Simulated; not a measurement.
GaP in the zinc blende type, held in plane at the (110) lattices named and relaxed along the normal at PBE; tensile side. Left out are strains over 5 %, unequal in-plane strains and gaps under 0.1 eV.

These are PBE (plane waves to 420 eV, PAW) values and carry that method's errors. Scalar-relativistic, without spin–orbit coupling; PBE gaps are too small against experiment.

| in-plane lattice of | in-plane strain (%) | PBE gap (eV) |
|---|---|---|
| AlP | 0.04000 | 1.57 |
| Si +1 % | 0.3700 | 1.51 |
| Si +2 % | 1.360 | withheld |
| Si +3 % | 2.350 | 1.12 |
| BeTe | 2.870 | 1.00 |
| AlAs | 4.050 | 0.77 |

Q: Fit y = a + b x to the rows shown by least squares, with x the second column and y the third, and predict the withheld row.

A: The fit gives a = 1.582 and b = -0.200. At x = 1.360 it predicts 1.31; the run gives 1.32, a miss of -0.01.
